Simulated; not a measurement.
## Al on the 1x1 (10-10) surface of wurtzite AlN (cut with top plane Al + N), one in a 2x1 cell, started at the site 'top Al'

Host crystal: wurtzite AlN, with a band gap (PBE, scalar-relativistic without spin-orbit coupling).

Method: PBE (plane waves to 420 eV, PAW).

Set-up: 33 atoms, 8.9 Å thick at the start under the adsorbate (thin: gaps and levels are the slab's own); mesh 3x4x1; 0.01 eV smearing; dipole correction on; 16 atoms held, the rest relaxed; start symmetry kept, larger cells not searched; spin-polarised, ending with about 0.5 μB a cell (bands cross the Fermi level between the points of this coarse mesh, so the moment hangs on the mesh and isn't converged); orders that need a larger cell were not tried, no spin-orbit, no U, no dispersion correction. At the end it is bonded to N. In PBE this state lies 0.05 eV over the lowest of the starts that converged ('hollow Al'), a difference that this mesh may not resolve.

| Property | Result |
|---|---|
| adsorption energy against an atom of fcc Al | 0.75 eV |
| change of the step from the bottom to the top vacuum level, against the clean slab | 0.73 eV |
| energy released by relaxation | 1.73 eV |
| height of the binding atom over the mean of the host atoms within 0.3 Å of the top one | 1.747 Å |
| nearest host atoms of the binding atom | N at 1.92 Å, Al at 2.93 Å, Al at 3.07 Å |
| largest move of a host atom | 0.37 Å |
| note | in the relaxation the adsorbate left its starting site by 2.5 Å |
| cost | around 16 core-minutes (rough) |

A negative adsorption energy means that the adsorbate is more stable on the surface than in its reference.
